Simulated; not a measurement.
## Hypothetical CdI2 type SiO2: Si → Pb

Take SiO$_{2}$ in the CdI2 type structure (space group P-3m1, No. 164; a = 2.670 Å, c = 4.509 Å; a hypothetical phase, not in the database extracts checked; layered, stacked along the Cartesian z axis) as the base.

It is then changed as follows: full substitution Si → Pb, then cell and atoms are relaxed.

Level of theory: PBEsol-D3(BJ), PAW, 420 eV (no SOC). k-mesh 11×11×8 (Γ-centred); smearing 0.05 eV (Fermi–Dirac), for the changed cell.

The volume per atom increases by 4.83 Å³, from 9.28 Å³ to 14.11 Å³ and the density grows by 5.802 g/cm³ to 9.39 g/cm³. The c/a ratio decreases by 0.4053 (1.689 → 1.283) and the shortest interatomic distance goes up by 0.416 Å, from 1.791 Å to 2.207 Å. The band gap falls by 6.06 eV to 0.22 eV (uncertain: the edges found look like a band crossing or inverted bands; the changed cell).

Cost of the whole job for the changed cell (relaxation, final SCF and bands): about 110 core-seconds (a rough figure).

Spin-orbit coupling, missing from the scalar runs, can matter with Pb. Stability against distortions was not tested. As relaxed here, PbO2 is a hypothetical phase, not in the database extracts checked. PbO2 changed shape or symmetry markedly on relaxing and may have left the parent's structure type. A zero or small gap of PbO2 can be the functional's error rather than a property of the material.
